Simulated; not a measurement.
Pressure series in CsPbF3

The parent structure is CsPbF$_{3}$ in the cubic perovskite structure (space group Pm-3m, No. 221; a = 4.8142 Å).

Cell and atoms are relaxed at each pressure.

Levels (PAW): PBEsol (420 eV, no spin-orbit coupling); HSE06 (420 eV, no SOC).

Band gaps by level, all at the geometries relaxed with PBEsol:

| case | PBEsol | HSE06 |
|---|---|---|
| base | 2.62 eV | 3.75 eV |
| pressure −2 GPa | 2.83 eV | 4.00 eV |
| pressure 1.8 GPa | 2.45 eV | (withheld) |
| pressure 4.2 GPa | 2.23 eV | 3.31 eV |
| pressure 9 GPa | 1.86 eV | 2.89 eV |
| pressure 18 GPa | 1.29 eV | (withheld) |
| pressure 30 GPa | 0.67 eV | 1.55 eV |
| pressure 45 GPa | zero | 0.83 eV |

Q: Some entries are withheld; estimate them.

A: 
- pressure 1.8 GPa, HSE06: 3.55 eV
- pressure 18 GPa, HSE06: 2.24 eV

Single points use the geometry relaxed with PBEsol. HSE06 was sampled on its mesh, a few special points and the semilocal edge points, so its gap is an upper bound. Spin-orbit coupling, missing from the scalar runs, can matter with Pb. Load acts through the strain it causes; cell and atoms are relaxed under it. Whether these cells are dynamically stable was not tested. No other phases were tried under pressure. The final runs are not spin-polarised. Many cubic perovskites are stable only at high temperature; tilts and polar distortions were not tested. Gaps under 0.05 eV, about the width of the smearing, are given as zero. A zero or small gap of CsPbF3 under pressure 45 GPa can be the functional's error rather than a property of the material.
